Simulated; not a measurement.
LuNi2B2C: pressure series

The reference is LuNi2B2C (space group I4/mmm, No. 139; a = 3.426 Å, c = 10.479 Å; non-magnetic; a cell from a computed database, its experimental status unchecked).

Cell and atoms are relaxed at each pressure.

Method: PBEsol (plane waves to 420 eV, PAW, no spin-orbit coupling).

```csv
P (GPa),V (Å³/atom)
-1.99,10.352
-0.99,10.300
0.30,10.236
0.69,10.217
1.49,10.178
2.99,10.108
4.99,10.018
7.49,9.911
9.99,9.810
```

Problem. Fit a third-order Birch–Murnaghan equation of state.

Solution. Least squares on P(V) = (3B₀/2)[(V₀/V)^(7/3) − (V₀/V)^(5/3)]·[1 + (3/4)(B₀′ − 4)((V₀/V)^(2/3) − 1)] gives V₀ = 10.25 Å³/atom, B₀ = 207 GPa and B₀′ = 4.2.

Load acts through the strain it causes; cell and atoms are relaxed under it. Whether these cells are dynamically stable was not tested. Competing high-pressure phases were not computed. Starting moments died away, wholly or in part, for the base; another magnetic solution may exist. All final runs are without spin polarisation. An odd electron count without spin: LuNi2B2C. LuNi2B2C has a high density of states at the Fermi level and may be magnetic at this level.

The program is a quantum-chemistry and plane-wave code.
